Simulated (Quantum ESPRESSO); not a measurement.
## Input and output of a self-consistent single point for HgS (F-43m, 2 atoms in the cell) (Quantum ESPRESSO)

Level of theory: PBE, GBRV 1.5 ultrasoft (PBE) pseudopotentials (plane waves; Quantum ESPRESSO).

Input as run:

```fortran
&CONTROL
   calculation = 'scf'
   outdir = './out'
   pseudo_dir = './'
   tprnfor = .true.
   tstress = .true.
/
&SYSTEM
   ibrav = 0
   nat = 2
   ntyp = 2
   ecutwfc = 40
   ecutrho = 200
   occupations = 'smearing'
   smearing = 'cold'
   degauss = 0.0099958
/
&ELECTRONS
   conv_thr = 1.0d-10
/
ATOMIC_SPECIES
Hg   200.5920  hg_pbe_v1.uspp.F.UPF
S     32.0600  s_pbe_v1.4.uspp.F.UPF
CELL_PARAMETERS {bohr}
   0.000000000     5.611853532     5.611853532
   5.611853532     0.000000000     5.611853532
   5.611853532     5.611853532     0.000000000
ATOMIC_POSITIONS {crystal}
Hg    0.000000000    0.000000000    0.000000000
S     0.250000000    0.250000000    0.250000000
K_POINTS {automatic}
7 7 7  0 0 0
```

Output, abridged:

```
     Message from routine setup:
     using ibrav=0 with symmetry is DISCOURAGED, use correct ibrav instead
     G-vector sticks info
     --------------------
     sticks:   dense  smooth     PW     G-vecs:    dense   smooth      PW
     Sum         859     685    211                16865    12039    2085

     bravais-lattice index     =            0
     lattice parameter (alat)  =       7.9364  a.u.
     unit-cell volume          =     353.4671 (a.u.)^3
     number of atoms/cell      =            2
     number of atomic types    =            2
     number of electrons       =        18.00
     number of Kohn-Sham states=           13
     kinetic-energy cutoff     =      40.0000  Ry
     charge density cutoff     =     200.0000  Ry
     scf convergence threshold =      1.0E-10
     mixing beta               =       0.7000
     number of iterations used =            8  plain     mixing
     Exchange-correlation=  SLA  PW   PBX  PBC
                           (   1   4   3   4   0   0   0)

     crystal axes: (cart. coord. in units of alat)
               a(1) = (   0.000000   0.707107   0.707107 )
               a(2) = (   0.707107   0.000000   0.707107 )
               a(3) = (   0.707107   0.707107   0.000000 )

     reciprocal axes: (cart. coord. in units 2 pi/alat)
               b(1) = ( -0.707107  0.707107  0.707107 )
               b(2) = (  0.707107 -0.707107  0.707107 )
               b(3) = (  0.707107  0.707107 -0.707107 )

     ./hg_pbe_v1.uspp.F.UPF
     Pseudo is Ultrasoft + core correction, Zval = 12.0
     Using radial grid of  985 points,  6 beta functions with:
     Q(r) pseudized with  8 coefficients,  rinner =    2.000   2.000   2.000
                                                       2.000   2.000

     ./s_pbe_v1.4.uspp.F.UPF
     Pseudo is Ultrasoft + core correction, Zval =  6.0
     Using radial grid of  907 points,  6 beta functions with:
     Q(r) pseudized with  8 coefficients,  rinner =    1.300   1.300   1.300
                                                       1.300   1.300

     atomic species   valence    mass     pseudopotential
     Hg               12.00   200.59200     Hg( 1.00)
     S                 6.00    32.06000     S ( 1.00)

     24 Sym. Ops. (no inversion) found

   Cartesian axes

     site n.     atom                  positions (alat units)
         1        Hg     tau(   1) = (   0.0000000   0.0000000   0.0000000  )
         2        S      tau(   2) = (   0.3535534   0.3535534   0.3535534  )

     number of k points=    20  Marzari-Vanderbilt smearing, width (Ry)=  0.0100
                       cart. coord. in units 2pi/alat
        k(    1) = (   0.0000000   0.0000000   0.0000000), wk =   0.0058309
        k(    2) = (   0.1010153   0.1010153  -0.1010153), wk =   0.0466472
        k(    3) = (   0.2020305   0.2020305  -0.2020305), wk =   0.0466472
   [... 17 lines left out ...]

     Dense  grid:    16865 G-vectors     FFT dimensions: (  36,  36,  36)

     Smooth grid:    12039 G-vectors     FFT dimensions: (  32,  32,  32)

     Initial potential from superposition of free atoms

     starting charge      17.9999, renormalised to      18.0000

     Self-consistent Calculation

     iteration #  1     ecut=    40.00 Ry     beta= 0.70
     Davidson diagonalization with overlap
     ethr =  1.00E-02,  avg # of iterations =  4.3

     Threshold (ethr) on eigenvalues was too large:
     Diagonalizing with lowered threshold

     Davidson diagonalization with overlap
     ethr =  5.69E-04,  avg # of iterations =  1.6

     total energy              =    -131.85033047 Ry
     estimated scf accuracy    <       0.10330280 Ry

     iteration #  2     ecut=    40.00 Ry     beta= 0.70
     Davidson diagonalization with overlap
     ethr =  5.74E-04,  avg # of iterations =  2.0

     total energy              =    -131.87653785 Ry
     estimated scf accuracy    <       0.08241882 Ry

     iteration #  3     ecut=    40.00 Ry     beta= 0.70
     Davidson diagonalization with overlap
     ethr =  4.58E-04,  avg # of iterations =  2.0

     total energy              =    -131.89423841 Ry
     estimated scf accuracy    <       0.00117130 Ry

   [... 4 blocks of this kind left out ...]

     iteration #  8     ecut=    40.00 Ry     beta= 0.70
     Davidson diagonalization with overlap
     ethr =  4.28E-11,  avg # of iterations =  3.5

     total energy              =    -131.89469394 Ry
     estimated scf accuracy    <          1.7E-09 Ry

     iteration #  9     ecut=    40.00 Ry     beta= 0.70
     Davidson diagonalization with overlap
     ethr =  9.29E-12,  avg # of iterations =  2.0

     End of self-consistent calculation

          k = 0.0000 0.0000 0.0000 (  1459 PWs)   bands (ev):

    -6.9172  -0.7887  -0.7887  -0.7887   0.0404   0.0404   5.5082   6.0652
     6.0652   6.0652  12.1170  12.1170  12.1170

          k = 0.1010 0.1010-0.1010 (  1492 PWs)   bands (ev):

    -6.8274  -0.7487  -0.7451  -0.7451   0.0381   0.0381   4.3648   5.8853
     5.8853   6.9041  11.6586  12.3625  12.3625

   [... 18 blocks of this kind left out ...]

     the Fermi energy is     6.0265 ev

!    total energy              =    -131.89469395 Ry
     estimated scf accuracy    <          3.1E-12 Ry
     smearing contrib. (-TS)   =       0.00017705 Ry
     internal energy E=F+TS    =    -131.89487100 Ry

     The total energy is F=E-TS. E is the sum of the following terms:
     one-electron contribution =     -27.61156375 Ry
     hartree contribution      =      27.02928837 Ry
     xc contribution           =     -47.49412565 Ry
     ewald contribution        =     -83.81846996 Ry

     convergence has been achieved in   9 iterations

     Forces acting on atoms (cartesian axes, Ry/au):

     atom    1 type  1   force =     0.00000000    0.00000000    0.00000000
     atom    2 type  2   force =     0.00000000    0.00000000    0.00000000

     Total force =     0.000000     Total SCF correction =     0.000000

          total   stress  (Ry/bohr**3)                   (kbar)     P=       16.22
   0.00011029  -0.00000000  -0.00000000           16.22       -0.00       -0.00
  -0.00000000   0.00011029  -0.00000000           -0.00       16.22       -0.00
  -0.00000000  -0.00000000   0.00011029           -0.00       -0.00       16.22

   JOB DONE.
```

The run converged in 9 iterations.

The starting cell comes from a database of computed structures (which also holds hypothetical and non-ambient phases and stackings), without a prior relaxation at this level. The run gives no clean gap (levels at the Fermi energy touch, overlap or are partly filled at this smearing), which alone does not show that the compound is a metal.
